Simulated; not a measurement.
A structure of Co 3C slid on a slip plane (in a parent form that need not be the stable one; started ferromagnetic) off equilibrium:

```
CELL_PARAMETERS angstrom
      2.49060     0.00000     0.00000
     -1.24530     2.15692     0.00000
      0.00000     0.57518    18.30211
ATOMIC_POSITIONS crystal
  Co 0.00000 0.00000 0.00000
  Co 0.31852 0.63704 0.11111
  Co 0.63704 0.27407 0.22222
  Co 0.95556 0.91111 0.33333
  Co 0.27407 0.54815 0.44444
  Co 0.59259 0.18519 0.55556
  Co 0.91111 0.82222 0.66667
  Co 0.22963 0.45926 0.77778
  Co 0.54815 0.09630 0.88889
```
Starting moments (μB, in the order of the record's atoms Co Co Co Co Co Co Co Co Co): 1.7 1.7 1.7 1.7 1.7 1.7 1.7 1.7 1.7.

Level of theory: PBE (plane waves to 420 eV, PAW). Scalar-relativistic, without spin–orbit coupling. Its k-point mesh 27×27×5, Fermi–Dirac width 0.1 eV.

**Question.** What forces act on the atoms (eV/Å, in the order given)?

**Answer.** 
| atom | Fx | Fy | Fz |
|---|---|---|---|
| Co1 | 0.000 | -0.080 | 0.305 |
| Co2 | 0.000 | -0.015 | -0.056 |
| Co3 | 0.000 | 0.006 | 0.018 |
| Co4 | 0.000 | -0.005 | -0.005 |
| Co5 | 0.000 | 0.000 | 0.000 |
| Co6 | 0.000 | 0.005 | 0.005 |
| Co7 | 0.000 | -0.006 | -0.018 |
| Co8 | 0.000 | 0.015 | 0.056 |
| Co9 | 0.000 | 0.080 | -0.305 |
